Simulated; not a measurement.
# fcc Al (1 1 1) on diamond (1 1 1) (film strained to the substrate, faces as cut)

A periodic stack without vacuum, fcc Al (1 1 1) on diamond (1 1 1) (film strained to the substrate, faces as cut): substrate slab C56, film Al12, surface cells [[-2, 2], [-2, 0]] and [[1, 1], [-1, 2]], film strained by +2.0 and +2.0 %, faces C/C and Al/Al as cut (like faces can put a slab off its formula).

The start was prepared with a machine-learned potential, and the result is one local minimum, with the in-plane cell held and forces under 0.04 eV/Å; the film can end far from its bulk form. "As cut" describes the start: in the relaxation the outermost carbon layer at each interface has bonded within itself into zigzag chains, and the barriers belong to these reconstructed faces.

Computed with PBE (plane waves to 420 eV, PAW). Spin–orbit coupling is left out; the runs are not spin-polarised; PBE gaps are too small against experiment. Its k-point mesh 6×6×1, Fermi–Dirac width 0.05 eV.

* **interface area**: 22.1 Å²
* **period**: 24.03 Å
* **gaps between the outermost planes at the two interfaces**: 1.25 and 1.24 Å
* **Al–C contacts across the interfaces within 1.22 times the sum of covalent radii**: 14, mean 2.20 Å
* **hole barrier (PBE)**: 0.52 eV
* **electron barrier (PBE)**: 3.60 eV

```xyz
68
Lattice="5.0487 -0.0003 -0.1525 2.5229 4.3739 -0.1299 -0.5046 -2.1066 24.0874" Properties=species:S:1:pos:R:3 pbc="T T T"
C      0.2840     0.5842     0.7982
C      3.9302     1.2068     0.6674
C      2.6232     3.3615     0.6926
C      4.1026     2.7365     0.6713
C      0.8664     0.8832     2.2712
C      3.4633     0.9280     2.1422
C      2.2080     3.1174     2.1771
C      4.6502     3.0732     2.1350
C      5.9691     3.8338     2.4940
C      3.4538     3.8359     2.7431
C      4.7125     1.6447     2.7274
C      2.1858     1.6415     2.6342
C      6.0194     3.8516     4.1038
C      3.4974     3.8531     4.2451
C      4.7593     1.6638     4.2313
C      2.2336     1.6636     4.2436
C      3.5068     2.3970     4.7532
C      6.0418     2.4023     4.6557
C      2.2560     0.2167     4.7981
C      4.7704     0.2099     4.7443
C      3.5531     2.4157     6.2943
C      6.0883     2.4211     6.2095
C      2.3021     0.2350     6.3491
C      4.8168     0.2285     6.2863
C      1.0519     0.9673     6.8964
C      3.5730     0.9668     6.8272
C      2.3114     3.1529     6.8429
C      4.8363     3.1546     6.7496
C      1.0986     0.9856     8.4489
C      3.6193     0.9858     8.3669
C      2.3588     3.1715     8.3892
C      4.8821     3.1732     8.2955
C      3.6313    -0.4637     8.8989
C      1.1187    -0.4690     8.9814
C      4.8935     1.7240     8.8309
C      2.3790     1.7178     8.9209
C      3.6775    -0.4452    10.4401
C      1.1661    -0.4505    10.5339
C      4.9399     1.7428    10.3728
C      2.4259     1.7363    10.4732
C      3.6994     2.4760    10.9590
C      6.2200     2.4742    10.8218
C      2.4368     0.2876    11.0252
C      4.9610     0.2874    10.8817
C      3.7482     2.4983    12.5687
C      6.2642     2.4933    12.3254
C      2.4836     0.3055    12.6347
C      5.0080     0.3051    12.3839
C      6.2390     1.0657    12.9242
C      3.7967     1.0216    13.0230
C      7.5011     3.2575    12.8556
C      5.0535     3.2122    12.9848
C      5.7708     1.4075    14.4289
C      4.2947     0.7749    14.4796
C      4.4920    -0.8189    14.4806
C      3.0885    -1.4385    14.5578
Al     2.7324     1.7213    15.7773
Al     2.6151    -1.1458    16.4924
Al     5.3463     0.1775    16.1967
Al     4.3986     1.6579    18.3883
Al     4.4365    -1.2728    18.4508
Al     1.9429     0.2968    18.5901
Al     6.1981     1.6462    20.7285
Al     1.1349    -1.1982    20.8027
Al     3.7405     0.2136    20.7841
Al     3.0463     1.8055    22.9923
Al     2.8213    -1.2154    22.8578
Al     5.4817     0.3287    23.4392
```
